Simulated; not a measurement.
Band offset of CsPbBr3/CsSnBr3 (001) on CsSnBr3 by the potential line-up, from a (001) superlattice of 4 unit cells of CsPbBr3 and 4 of CsSnBr3 (both in the cubic perovskite type), in-plane lattice that of CsSnBr3 strained by +3 %; the cell holds Cs8Br24Pb4Sn4 (CsPbBr3 and CsSnBr3 held in this type, which need not be the stable form; untilted and non-polar, as the cell's symmetry holds it, where a distortion can lie lower). Offsets are the edge of CsSnBr3 less that of CsPbBr3.

Levels used, each named beside its values: PBE (plane waves to 420 eV, PAW); HSE06 (plane waves to 420 eV, PAW); HSE06 with spin-orbit coupling (plane waves to 420 eV, PAW). Geometries and values that name no level are of the first. Values not marked SOC have no spin–orbit coupling. Its k-point mesh 5×5×1, Fermi–Dirac width 0.01 eV. HSE06 ran on meshes of its own (3×3×1, 3×3×4, 3×3×3); its edges and gaps are taken over the mesh and over extra points off it, mostly where PBE has its edges.

```csv
quantity (eV),CsPbBr3,CsSnBr3
valence edge over the bulk's mean potential (HSE06),0.009,0.520
conduction edge over the same (HSE06),2.430,1.752
```

In the superlattice the mean electrostatic potential energy in CsSnBr3 lies +0.433 eV against that in CsPbBr3 (PBE).

**Question.** Work out the offsets and the type of alignment.

**Answer.** Valence: 0.520 − (0.009) + (+0.433) = +0.944 eV. Conduction: 1.752 − (2.430) + (+0.433) = -0.245 eV. Without spin–orbit coupling the junction is type I (straddling). The coupling lowers the conduction edge of the lead compound much more than that of the tin compound, so it can turn the sign of the conduction offset and with it the type.
